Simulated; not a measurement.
Start from Cu in the fcc (Cu type) structure (space group Fm-3m, No. 225).

```xyz
1
Lattice="0.0000 1.7819 1.7819 1.7819 0.0000 1.7819 1.7819 1.7819 0.0000" Properties=species:S:1:pos:R:3 pbc="T T T"
Cu     0.0000     0.0000     0.0000
```

The other end (x = 1) is Au in the fcc (Cu type) structure (space group Fm-3m, No. 225): 17.02 Å³/atom, gap zero.

The values are results of DFT with PBEsol, PAW potentials and a 420 eV plane-wave cutoff, no spin-orbit coupling, not measurements.

For the base:

- Volume per atom = 11.32 Å³

Now apply this change: a fraction x = 0.333 of the Cu sites is given to Au, ordered in a cell of 3 atoms (starting symmetry I4/mmm) and fully relaxed.

Tabulated Pauling electronegativity and covalent radius: Cu 1.90, 1.32 Å; Au 2.54, 1.36 Å.

Starting cell:

```xyz
3
Lattice="0.0000 -1.8766 -1.8766 0.0000 -1.8766 1.8766 -5.6299 1.8766 0.0000" Properties=species:S:1:pos:R:3 pbc="T T T"
Cu     0.0000     0.0000     0.0000
Cu    -3.7532     0.0000     0.0000
Au    -1.8766    -1.8766     0.0000
```

Task: Estimate the effect on the mixing energy.

Result: The mixing energy comes out as -0.02 eV/atom (to 0.01 eV only: unlike meshes or grids).

Task: What happens to the volume per atom?

Result: The volume per atom increases by 1.95 Å³ to 13.27 Å³.

Each cell is one ordered arrangement of few atoms, which overstates ordering effects compared with a random alloy. No phonon test of stability was made. All final runs are without spin polarisation. Under x(Au) = 0.333, 3 atoms, I4/mmm the cell changed shape so far that it is another structure.
